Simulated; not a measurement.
Band offset of AlN/GaN (001) on AlN by the potential line-up, from a (001) superlattice of 12 double layers of AlN and 4 of GaN (both in the zinc blende type), in-plane lattice that of AlN; the cell holds Al12N16Ga4 (AlN and GaN held in this type, which need not be the stable form). Offsets are the edge of GaN less that of AlN.

Levels used, each named beside its values: PBE (plane waves to 420 eV, PAW); r2SCAN (plane waves to 500 eV, PAW); HSE06 (plane waves to 420 eV, PAW). Geometries and values that name no level are of the first. Scalar-relativistic, without spin–orbit coupling; PBE gaps are too small against experiment. Its k-point mesh 8×8×1, Fermi–Dirac width 0.01 eV. HSE06 ran on meshes of its own (6×6×5, 6×6×4); its edges and gaps are taken over the mesh and over extra points off it, mostly where PBE has its edges.

```
quantity (eV)                                          AlN    GaN
---------------------------------------------------  -----  -----
valence edge over the bulk's mean potential (HSE06)  2.501  3.713
conduction edge over the same (HSE06)                7.031  6.587
```

In the superlattice the mean electrostatic potential energy in GaN lies -0.233 eV against that in AlN (PBE).

Problem. Work out the offsets and the type of alignment.

Solution. Valence: 3.713 − (2.501) + (-0.233) = +0.98 eV. Conduction: 6.587 − (7.031) + (-0.233) = -0.68 eV. The junction is type I (straddling).
